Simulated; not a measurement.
Consider the following.

Host crystal: wurtzite GaN, with a band gap (PBE, scalar-relativistic without spin-orbit coupling).

End structure of CO on the 1x1 (10-10) surface of wurtzite GaN (cut with top plane Ga + N), one in a 2x1 cell, started at the site 'hollow Ga':

```yaml
crystal:
  lattice:
    - [6.43695, 0.00000, 0.00000]
    - [0.00000, 5.24310, 0.00000]
    - [0.00000, 0.00000, 28.50000]
  atoms:
    - { symbol: Ga, position: [0.25000, 0.02811, 0.34683] }
    - { symbol: Ga, position: [0.75000, 0.02811, 0.34683] }
    - { symbol: N, position: [0.25000, 0.37330, 0.33765] }
    - { symbol: N, position: [0.75000, 0.37330, 0.33765] }
    - { symbol: Ga, position: [0.00000, 0.49269, 0.36591] }
    - { symbol: Ga, position: [0.50000, 0.49269, 0.36591] }
    - { symbol: N, position: [0.00000, 0.86834, 0.36879] }
    - { symbol: N, position: [0.50000, 0.86834, 0.36879] }
    - { symbol: Ga, position: [0.00000, 0.00004, 0.43656] }
    - { symbol: Ga, position: [0.50000, 0.00004, 0.43656] }
    - { symbol: N, position: [0.00000, 0.37432, 0.43473] }
    - { symbol: N, position: [0.50000, 0.37432, 0.43473] }
    - { symbol: Ga, position: [0.25000, 0.49484, 0.46645] }
    - { symbol: Ga, position: [0.75000, 0.49484, 0.46645] }
    - { symbol: N, position: [0.25000, 0.87236, 0.46737] }
    - { symbol: N, position: [0.75000, 0.87236, 0.46737] }
    - { symbol: Ga, position: [0.25006, 0.99743, 0.53282] }
    - { symbol: Ga, position: [0.75006, 0.99692, 0.53330] }
    - { symbol: N, position: [0.25008, 0.37302, 0.53224] }
    - { symbol: N, position: [0.75007, 0.37403, 0.53270] }
    - { symbol: Ga, position: [0.00287, 0.49752, 0.56453] }
    - { symbol: Ga, position: [0.49726, 0.49752, 0.56454] }
    - { symbol: N, position: [0.00266, 0.87359, 0.56513] }
    - { symbol: N, position: [0.49744, 0.87360, 0.56513] }
    - { symbol: Ga, position: [0.99331, 0.99419, 0.63130] }
    - { symbol: Ga, position: [0.50692, 0.99421, 0.63129] }
    - { symbol: N, position: [0.00226, 0.37111, 0.63044] }
    - { symbol: N, position: [0.49790, 0.37112, 0.63043] }
    - { symbol: Ga, position: [0.25007, 0.44933, 0.67065] }
    - { symbol: Ga, position: [0.75004, 0.52240, 0.65238] }
    - { symbol: N, position: [0.25006, 0.88197, 0.66709] }
    - { symbol: N, position: [0.75011, 0.86953, 0.66114] }
    - { symbol: C, position: [0.25006, 0.05855, 0.70564] }
    - { symbol: O, position: [0.25025, 0.00541, 0.74656] }
```

Slab: 34 atoms, 9.3 Å thick at the start under the adsorbate (thin: gaps and levels are the slab's own); k 3x4x1, smearing 0.01 eV, dipole-corrected; 16 atoms held, the rest relaxed; no symmetry held; no spin, no spin-orbit, no U, no dispersion correction. At the end it is bonded to Ga + N. In PBE it is, or lies within 0.03 eV of, the lowest of the starts that converged.

A negative adsorption energy means that the adsorbate is more stable on the surface than in its reference.

### Question
Estimate the adsorption energy against CO(g) that PBE returns for this input.

### Answer
-0.74 eV

### Question
Estimate the change of the step from the bottom to the top vacuum level, against the clean slab that PBE returns for this input.

### Answer
1.47 eV
